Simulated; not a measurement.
# PBE against PBEsol: Ag2O, uniaxial strain ε_xx = −4.81 %

Start from Ag₂O (space group Pn-3m, No. 224; a = 4.812 Å). Axes: x, y, z lie along the cube axes.

(Cell as relaxed with PBE.)

Levels (PAW): PBE (420 eV, no spin-orbit coupling); PBEsol (420 eV, no SOC).

Each level relaxes its own structure.

```csv
base,PBE,PBEsol
volume per atom,18.58 Å³,17.38 Å³
lattice parameter a,4.812 Å,4.707 Å
band gap,zero,zero
```

It is then changed as follows: the cell is compressed by 4.81 % along x with no lateral relaxation, atoms relaxed at fixed cell.

```json
[
 {"quantity": "pressure (mean of the normal stresses, compression positive)", "PBE": "3.8 GPa", "PBEsol": "4.8 GPa"},
 {"quantity": "energy relative to the base (free energy F)", "PBE": "+10 meV/atom", "PBEsol": "+12 meV/atom"},
 {"quantity": "band gap", "PBE": "zero", "PBEsol": "zero"}
]
```

PBE's pressure lies 1.0 GPa below PBEsol's; PBE's energy relative to the base lies 1.5 meV/atom below PBEsol's; the two agree on the band gap. Neither level is exact; PBEsol is the comparison here, not a measurement.

Stability against distortions was not tested. Real Ag₂O is a semiconductor with closed-shell Ag⁺ ions; the zero gap here is a miss of PBE and PBEsol, which underestimate gaps. All final runs are without spin polarisation.
